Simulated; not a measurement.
Consider a (001) superlattice of 6 double layers of AlP and 6 of MgS (both in the zinc blende type), in-plane lattice that of AlP; at each interface one plane holds the two anions half and half, in a 2x1 pattern; the cell holds S12P12Al12Mg12 (MgS held in this type, which need not be the stable form). Offsets are the edge of MgS less that of AlP.

Methods: PBE (plane waves to 420 eV, PAW); HSE06 (plane waves to 420 eV, PAW). Geometries and values that name no level are of the first. Spin–orbit coupling is left out; PBE gaps are too small against experiment. Its k-point mesh 3×6×1, Fermi–Dirac width 0.01 eV. HSE06 ran on meshes of its own (5×5×4); its edges and gaps are taken over the mesh and over extra points off it, mostly where PBE has its edges.

### Question
Predict its period, gap and band alignment.

### Answer
```
Property                                                                                Value
----------------------------------------------------------------------  ---------------------
period                                                                                34.42 Å
in-plane lattice vector                                                               7.790 Å
strain of bulk MgS held on this lattice, in plane and along the normal  -3.33 %, then +4.25 %
PBE gap of the superlattice over the mesh and listed points off it                    0.99 eV
valence offset, MgS less AlP (PBE)                                                   -1.08 eV
valence offset, MgS less AlP (HSE06 edges on the PBE line-up)                        -1.33 eV
```

The superlattice's highest valence state is bound to the interface, mostly on P atoms that have Mg neighbours, and lies above the valence edge of the AlP layers. The gap is therefore well below that of bulk AlP (1.63 eV in PBE) and isn't set by the band alignment alone.
